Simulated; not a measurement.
Base system: SnS2 in the CdI2 type structure (space group P-3m1, No. 164; a = 3.661 Å, c = 5.964 Å; layered, stacked along the Cartesian z axis).

Level of theory: r2SCAN+rVV10, PAW, 500 eV (spin-orbit coupling left out).

Base values:

| Property | Value |
|---|---|
| Gap between the host's bands | 1.73 eV |

It is then changed as follows: 0.104 electrons added to each cell, a density of 1.5×10^21 cm⁻³, with a uniform compensating background at fixed cell and a 300 K Fermi–Dirac width.

### Question
What happens to the Fermi level from band edge?

### Answer
The Fermi level relative to the doped band's edge (positive inside the band; to 0.05 eV) is +0.25 eV.

### Question
What happens to the gap between the host's bands?

### Answer
The gap between the host's bands drops by 0.027 eV, from 1.73 eV to 1.71 eV.

Charged cell with a jellium background: band edges are those of the host's band count, energies are not comparable with the neutral cell, and many-body gap narrowing is missing. Stability against distortions was not tested.
